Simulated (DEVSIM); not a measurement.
System: Schottky contact on p-type In0.49Ga0.51P, at 300 K.

```tsv
layer (left to right)	material	thickness (μm)	Na (cm⁻³)	τn (s)	τp (s)
1	In0.49Ga0.51P	0.570	1.5e16	7.3e-9	7.3e-9
```

Left contact: Schottky, work function 5.11 eV, emission velocity 4.1e6 cm/s. Right contact: ohmic. Voltage is applied to the left contact. Recombination: SRH at mid-gap, radiative. Mobility is μmin + (μ − μmin)/(1 + (N/Nref)^α).

The device is made up for the run: typed textbook-type constants, with dimensions and the other settings drawn at random. Values at 300 K; Nc and Nv go as T^1.5, mobilities as T to minus their exponent, the gap by Varshni's rule with the affinity fixed. The table also holds parameters that only a changed run uses.

```
parameter         In0.49Ga0.51P
----------------  -------------
gap (eV)                   1.89
affinity (eV)                 4
permittivity               11.8
Nc (cm⁻³)                  9e17
Nv (cm⁻³)                1.3e19
μn (cm²/Vs)                1500
μp (cm²/Vs)                  80
μn,min                      400
μp,min                       15
Nref,n                     2e16
Nref,p                   1.5e17
αn                          0.7
αp                          0.8
T exponent of μn           1.66
T exponent of μp              2
B (cm³/s)                 1e-10
Cn (cm⁶/s)                3e-30
Cp (cm⁶/s)                3e-30
Varshni α (eV/K)         0.0005
Varshni β (K)               250
```

Simulated with DEVSIM: 1D drift-diffusion, Boltzmann statistics, complete ionisation; no tunnelling, impact ionisation, image-force lowering or self-heating. Metal contacts follow the ideal Schottky-Mott rule: no Fermi-level pinning, no interface dipoles.

Base results: potential step across the device at zero bias (V) 0.605; dark forward voltage at 100 A/cm² (V) 0.564; largest field in the device at zero bias (V/cm) 52000; dark forward voltage at 1 A/cm² (V) 0.398.

Problem. What follows from this one change: temperature 300 → 350 K?

Solution. potential step across the device at zero bias 0.605 → 0.549 V; dark forward voltage at 100 A/cm² 0.564 → 0.513 V; largest field in the device at zero bias little changed (49000 V/cm); dark forward voltage at 1 A/cm² 0.398 → 0.312 V.

Problem. What follows from this one change: metal work function 5.11 → 5.01 eV?

Solution. potential step across the device at zero bias 0.605 → 0.705 V; dark forward voltage at 100 A/cm² 0.564 → 0.664 V; largest field in the device at zero bias 52000 → 56000 V/cm; dark forward voltage at 1 A/cm² 0.398 → 0.498 V.

Problem. What follows from this one change: doping Na of layer 1 1.5e+16 → 4.5e+16 cm^-3?

Solution. potential step across the device at zero bias 0.605 → 0.634 V; dark forward voltage at 100 A/cm² 0.564 → 0.531 V; largest field in the device at zero bias 52000 → 91000 V/cm; dark forward voltage at 1 A/cm² 0.398 → 0.389 V.

Problem. What follows from this one change: constant mobility in place of the doping-dependent one?

Solution. potential step across the device at zero bias little changed (0.605 V); dark forward voltage at 100 A/cm² 0.564 → 0.557 V; largest field in the device at zero bias little changed (52000 V/cm); dark forward voltage at 1 A/cm² little changed (0.395 V).
